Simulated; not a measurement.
# Input and output of a self-consistent single point for InAs (Fm-3m, 2 atoms in the cell) (unnamed code)

Method of the run: PBE (plane waves, PAW; the unnamed code).

The input file:

Unnamed-code input:
```yaml
crystal:
  lattice:
    - [0.000000, 2.728961, 2.728961]
    - [2.728961, 0.000000, 2.728961]
    - [2.728961, 2.728961, 0.000000]
  atoms:
    - { symbol: As, position: [0.000000, 0.000000, 0.000000] }
    - { symbol: In, position: [0.500000, 0.500000, 0.500000] }
basis:
  ecutwfc: 420.0 eV
kpoints:
  mp_grid:
    grid: [5, 5, 5]
hamiltonian:
  xc: pbe
  pseudopotentials:
    kind: paw
scf:
  occupations:
    method: cold
    width: 0.1 eV
output:
  forces: true
  eigenvalues: true
  stress: true
```

The program printed (abridged):

```
WARN dft: RAYON_NUM_THREADS=1 ignored (pool sized by the plan → 1); use --threads N
Pseudopotentials: kind: paw
Pseudopotential: As, paw, valence charge 15
Pseudopotential: In, paw, valence charge 13
Crystal: 2 atoms, lattice volume = 40.646 Å³
Basis set: ecut = 420 eV, 821 PW (Γ), exchange–correlation on 54×54×54 points (8 copies of the dense FFT grid, shifted against one another)
Bands: 18, of which v1, the nominal top of the filled ones, is band 14 counted from 1 (13 counted from 0)
Symmetry: 48 space group operations
Space group: Fm-3m (ITA 225), of the structure as read, at distance tolerance 3.4e-5 Å
k-points: 10 of 125
Initial density: superposition of atomic densities (neutral atoms: chi_scale 0, normalization atom), corrected by the library's trained network
Initial wavefunctions: pseudopotential atomic-orbital guess
Eigensolver: davidson
Functional: x = pbe(κ = 0.804, μ = 0.2195149727645171), c = pbe(β = 0.06672455060314922)
SCF iter   1: F=—  HF=-10453.780131 eV  |F-HF|=—  |Δ(HF+E_count)|=         —  Δρ=1.02e-3  dr2=6.08e-4  ethr=1.77e-3  ⟨swp⟩=5.4  Hψ=864  notcnv=0
all-band conjugate gradients solve this SCF's bands
preconditioner: auto → none
SCF iter   2: F=—  HF=-10453.779300 eV  |F-HF|=—  |Δ(HF+E_count)|=   8.31e-4  S|Δr|=    0.00e0  Δρ=8.79e-4  dr2=2.06e-4  ethr=2.17e-6  ⟨swp⟩=2.0  Hψ=364  notcnv=0
SCF iter   3: F=—  HF=-10453.779262 eV  |F-HF|=—  |Δ(HF+E_count)|=   3.83e-5  S|Δr|=    0.00e0  Δρ=3.55e-4  dr2=2.77e-5  ethr=7.37e-7  ⟨swp⟩=2.0  Hψ=240  notcnv=0
SCF iter   4: F=—  HF=-10453.779289 eV  |F-HF|=—  |Δ(HF+E_count)|=   2.69e-5  S|Δr|=    0.00e0  Δρ=9.01e-5  dr2=2.38e-6  ethr=9.88e-8  ⟨swp⟩=2.0  Hψ=271  notcnv=0
SCF iter   5: F=—  HF=-10453.779289 eV  |F-HF|=—  |Δ(HF+E_count)|=   8.98e-8  S|Δr|=    0.00e0  Δρ=3.30e-5  dr2=3.79e-7  ethr=8.51e-9  ⟨swp⟩=2.0  Hψ=321  notcnv=0
SCF iter   6: F=—  HF=-10453.779288 eV  |F-HF|=—  |Δ(HF+E_count)|=   4.19e-7  S|Δr|=    0.00e0  Δρ=1.89e-5  dr2=9.88e-8  ethr=3.57e-10  ⟨swp⟩=5.3  Hψ=852  notcnv=0
SCF iter   7: F=-10453.779288 eV  HF=-10453.779288 eV  |F-HF|=1.23e-9  |Δ(HF+E_count)|=   7.75e-8  S|Δr|=    0.00e0  Δρ=1.67e-6  dr2=7.73e-10  ethr=3.53e-10  ⟨swp⟩=4.2  Hψ=650  notcnv=0
SCF 1 converged in 7 iterations: F = -10453.779288 eV  dr2 = 7.73e-10
SCF converged after 7 iterations
Stability not checked (fill_not_monotonic)
Free energy (F): -10453.779288 eV
Harris-Foulkes:  -10453.779288 eV  (|F-HF|=1.23e-9)
Internal energy: -10453.775802 eV  (E = F + TS)
E sigma→0 (E₀):  -10453.778126 eV
Entropy (-TS):   -0.003487 eV (-1.743 meV/atom)
Fermi energy:    12.567986 eV
--- Per-component energies (eV) ---
  E_band       = -192.504303
  E_kinetic    = 350.306981
  E_local      = -2554.090920  (includes V_loc(G=0)·N_el)
  E_nonlocal   = -303.215373
  E_hartree    = 1283.535223
  E_xc         = -296.642339
  E_vxc        = -181.479602  (∫ρ·V_xc dr)
  E_paw        = -5990.074549  (= ΣΔE_a)
  E_vpaw       = -71.097554  (= ΣTr[D̂ρ^β])
  E_aug_tail   = 0.000033  (compensation charges beyond the density's cutoff)
  E_ewald      = -2943.594857
  E_smearing   = -0.003487  (= −TS)
  E_closure    = -0.000000  (closes the sum)
  Σ components = -10453.779288   (vs F -10453.779288, Δ=0.00e0)
--- Forces (eV/Å), atoms counted from 1 ---
  atom   1  As    -0.00000000     0.00000000    -0.00000000
  atom   2  In     0.00000000    -0.00000000     0.00000000
  max |Σ_I F_I| component: 5.78e-29 eV/Å
--- Stress (GPa, compression-positive) ---
       14.043629       0.000000       0.000000
        0.000000      14.043629      -0.000000
        0.000000      -0.000000      14.043629
  P = ⅓ Tr σ = 14.0436 GPa (140.436 kbar)
  The stress holds the Pulay correction. Without it, at fixed plane waves, as pw.x and ABINIT print it: P = 13.9888 GPa
--- Band table (eV; the first three rows and the last of 10) ---
  k-point 0: bands = ["-22.7983", "-22.7983", "-22.7875", "-22.7875", "-22.7875", "-2.2099", "-2.2099", "-2.1857", "-2.1857", "-2.1857", "-0.8970", "12.0917", "12.0917", "12.0917", "12.9415", "19.7269", "19.7269", "19.7269"]
  k-point 1: bands = ["-22.7980", "-22.7980", "-22.7872", "-22.7869", "-22.7869", "-2.2409", "-2.2409", "-2.1916", "-2.1556", "-2.1556", "-0.3746", "8.7436", "12.2000", "12.2000", "15.0826", "18.1112", "18.1112", "18.2586"]
  k-point 2: bands = ["-22.7974", "-22.7974", "-22.7868", "-22.7859", "-22.7859", "-2.2948", "-2.2948", "-2.2073", "-2.1020", "-2.1020", "0.9291", "5.6016", "12.5374", "12.5374", "14.7716", "16.0219", "16.0219", "17.9485"]
  k-point 9: bands = ["-22.7984", "-22.7970", "-22.7870", "-22.7858", "-22.7847", "-2.5282", "-2.2329", "-2.1883", "-2.1286", "-2.0687", "2.2288", "6.5705", "8.5111", "9.0889", "14.5087", "17.1181", "18.4926", "21.0555"]
```

The run converged in 7 iterations.

The starting cell was generated: these elements placed on a structure prototype, without a prior relaxation; it need not be a known phase or ordering of this composition. With a pressure of about 14 GPa the cell is away from its equilibrium volume at this level. The unnamed code's pressure includes its estimate of the finite-basis (Pulay) stress. The run gives no clean gap (levels at the Fermi energy touch, overlap or are partly filled at this smearing), which alone does not show that the compound is a metal.
